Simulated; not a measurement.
Start from CoSi (space group P2_13, No. 198; a = 4.4311 Å; non-magnetic). Axes: x, y, z lie along the cube axes.

Method: DFT with PBE, PAW potentials and a 420 eV plane-wave cutoff, scalar-relativistic without spin-orbit coupling, earlier PAW set.

For the base:

* **Pressure**: 0.0 GPa

It is then changed as follows: uniaxial strain ε_zz = +2.59 %, all other strain components held at zero; the atoms relax in the strained cell.

Question: What happens to the pressure?

Answer: The pressure (mean of the normal stresses, compression positive) goes from zero to -5.1 GPa.

Question: Estimate the effect on the energy relative to the base.

Answer: The energy goes up by 7.6 meV/atom.

Question: What happens to the largest internal atomic displacement?

Answer: The largest internal atomic displacement comes out as 0.011 Å.

No phonon test of stability was made. Seeded moments were not kept for the base. The final runs are not spin-polarised.
